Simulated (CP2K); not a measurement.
CP2K run on a (100) slab of ZnS (cut from a parent of space group no. 186; 8 atoms in the cell): self-consistent single point.

Level of theory: PBEsol, GPW, DZVP-MOLOPT-SR-GTH basis, GTH-PBE potentials (GTH_POTENTIALS) (CP2K).

The change in words: vacuum of 6 angstrom (first run: 14 Å); SURFACE_DIPOLE_CORRECTION: default → T. Reference geometry:
```
CELL_PARAMETERS angstrom
      3.80090     0.00000     0.00000
      0.00000     6.22870     0.00000
      0.00000     0.00000    18.38890
ATOMIC_POSITIONS crystal
  Zn 0.25000 0.00000 0.38066
  Zn 0.75000 0.50000 0.44033
  S  0.25000 0.37500 0.38066
  S  0.75000 0.87500 0.44033
  Zn 0.75000 0.00000 0.55967
  Zn 0.25000 0.50000 0.61934
  S  0.75000 0.37500 0.55967
  S  0.25000 0.87500 0.61934
```

Reference input (self-consistent single point, DFT PBEsol, GPW, DZVP-MOLOPT-SR-GTH basis, GTH-PBE potentials (GTH_POTENTIALS)): CUTOFF = 600 Ry; REL_CUTOFF = 50 Ry; SMEAR/METHOD = FERMI_DIRAC; ELECTRONIC_TEMPERATURE = 232.09 K; KPOINTS/SCHEME = MONKHORST-PACK 3 2 1; GAMMA_CENTERED = T; XC_FUNCTIONAL = PBE:PBESOL; Zn/BASIS_SET = DZVP-MOLOPT-SR-GTH-q12; Zn/POTENTIAL = GTH-PBE-q12; S/BASIS_SET = DZVP-MOLOPT-SR-GTH-q6; S/POTENTIAL = GTH-PBE-q6; METHOD = GPW. This run's input differs from it in these lines:

```diff
@@ -11,2 +11,4 @@
     POTENTIAL_FILE_NAME GTH_POTENTIALS
+    SURFACE_DIPOLE_CORRECTION T
+    SURF_DIP_DIR Z
     &QS
@@ -68,3 +70,3 @@
       B 0.00000000 6.22870000 0.00000000
-      C 0.00000000 0.00000000 18.38890200
+      C 0.00000000 0.00000000 10.38891600
       PERIODIC XYZ
@@ -73,10 +75,10 @@
       SCALED
-      Zn       0.25000000     1.00000000     0.38066400
-      Zn       0.75000000     0.50000000     0.44033100
-      S        0.25000000     0.37500000     0.38066400
-      S        0.75000000     0.87500000     0.44033100
-      Zn       0.75000000     1.00000000     0.55966900
-      Zn       0.25000000     0.50000000     0.61933600
-      S        0.75000000     0.37500000     0.55966900
-      S        0.25000000     0.87500000     0.61933600
+      Zn       0.25000000     1.00000000     0.28876900
+      Zn       0.75000000     0.50000000     0.39438300
+      S        0.25000000     0.37500000     0.28876900
+      S        0.75000000     0.87500000     0.39438300
+      Zn       0.75000000     1.00000000     0.60561700
+      Zn       0.25000000     0.50000000     0.71123100
+      S        0.75000000     0.37500000     0.60561700
+      S        0.25000000     0.87500000     0.71123100
     &END COORD
```

Output, abridged:

```
 SCF WAVEFUNCTION OPTIMIZATION

  Step     Update method      Time    Convergence         Total energy    Change

 *******************************************************************************
 *   ___                                                                       *
 *  /   \                                                                      *
 * [ABORT]                                                                     *
 *  \___/       Dipole correction needs more vacuum space above the surface    *
 *    |                                                                        *
   [... lines left out ...]
 * / \                                                    surface_dipole.F:207 *
 *******************************************************************************

 ===== Routine Calling Stack =====

            9 calc_dipsurf_potential
            8 qs_ks_build_kohn_sham_matrix
            7 rebuild_ks_matrix
            6 qs_ks_update_qs_env
            5 scf_env_do_scf_inner_loop
            4 scf_env_do_scf
            3 qs_energies
            2 qs_forces
            1 CP2K
Abort(1) on node 0 (rank 0 in comm 0): application called MPI_Abort(MPI_COMM_WORLD, 1) - process 0
```

The program stopped with an error. 

The starting cell has typed, rounded lattice constants, without a prior relaxation at this level. The slab is cut from that crystal, and its faces are unrelaxed. Its lattice was rescaled by up to half a per cent. Values carry the incompleteness of an atom-centred basis. The potentials were made for another functional than the one used.
